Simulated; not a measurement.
# A computed series for CsPbCl3: point defects

Start from a 10-atom supercell of CsPbCl3 in the cubic perovskite structure (space group Pm-3m, No. 221; a = 5.619 Å) at its relaxed geometry.

One neutral defect a cell, atoms relaxed at fixed cell.

Calculations: plane-wave PAW DFT at the PBEsol level (unnamed code 420 eV), no spin-orbit coupling, earlier PAW set.

| variant | pressure | largest displacement of a host atom from its site in the perfect cell |
|---|---|---|
| perfect supercell | 0.0 GPa | – |
| Pb vacancy | -0.9 GPa | 0.58 Å |
| Pb on a Cl site (antisite) | 0.7 GPa | 2.28 Å |
| Pb on a Cs site (antisite), symmetric start | -0.7 GPa | 0.00 Å |
| H interstitial (started 2.39 Å from the nearest host atom) | (withheld) | (withheld) |
| Li interstitial (started 2.39 Å from the nearest host atom), symmetric start | 1.3 GPa | 1.10 Å |

Task: Complete the table.

Result: 
- H interstitial (started 2.39 Å from the nearest host atom), pressure: -0.4 GPa
- H interstitial (started 2.39 Å from the nearest host atom), largest displacement of a host atom from its site in the perfect cell: 0.61 Å

The magnetic state is the one reached from the starting moments; the real material's order can differ, and small cells can't hold many antiferromagnetic ones. In so small a cell the defect repeats every few ångströms: this is an ordered compound, not a dilute defect. The mesh was chosen for an insulator and is coarse for the gapless case. Defects with a symmetric start kept the site's symmetry and may sit on a saddle; the others started slightly shaken. Seeded moments were not kept for Pb vacancy and Li interstitial (started 2.39 Å from the nearest host atom). Many cubic perovskites are stable only at high temperature; tilts and polar distortions were not tested. This is not the structure that CsPbCl3 has at room temperature and ambient pressure.
